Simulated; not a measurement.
H on the 1x1 (10-10) surface of wurtzite AlN (cut with top plane Al + N), one in a 2x1 cell, energies for each (31.4 Å²). Energies are against ½ H2(g), without zero-point or thermal terms; each row is named by its start (#2, #3: further inequivalent places of a kind).

Host crystal: wurtzite AlN, with a band gap (PBE, scalar-relativistic without spin-orbit coupling).

These are PBE (plane waves to 420 eV, PAW) values and carry that method's errors.

Slab: 33 atoms, 8.9 Å thick at the start under the adsorbate (thin: gaps and levels are the slab's own); k 3x4x1, smearing 0.01 eV, dipole-corrected; 16 atoms held, the rest relaxed; each run with such symmetry as its start has; spin-polarised, no spin-orbit, no U, no dispersion correction.

A negative adsorption energy means that the adsorbate is more stable on the surface than in its reference. Starts that drift may end in the same place. Heights count from the host atoms within 0.3 Å of the top one. Moments of ungapped slabs depend on the mesh.

```csv
starting site,E_ads (eV),height (Å),nearest host atom (Å),bonded to,change of the vacuum step (eV),lateral drift (Å),moment (μB)
top N,-0.23,0.93,N 1.03,N,0.41,0.3,1.0
top Al,0.86,1.73,Al 1.61,Al,0.90,0.6,1.0
top Al #2,1.63,1.38,Al 1.97,2 Al,0.27,2.5,1.0
hollow Al-Al-N-N,0.86,1.73,Al 1.61,Al,0.89,1.9,1.0
hollow beside Al,-0.23,0.93,N 1.03,N,0.42,1.2,1.0
bridge Al-Al-Al-N (span 3.1 Å),1.63,1.38,Al 1.97,2 Al,0.27,1.0,1.0
```
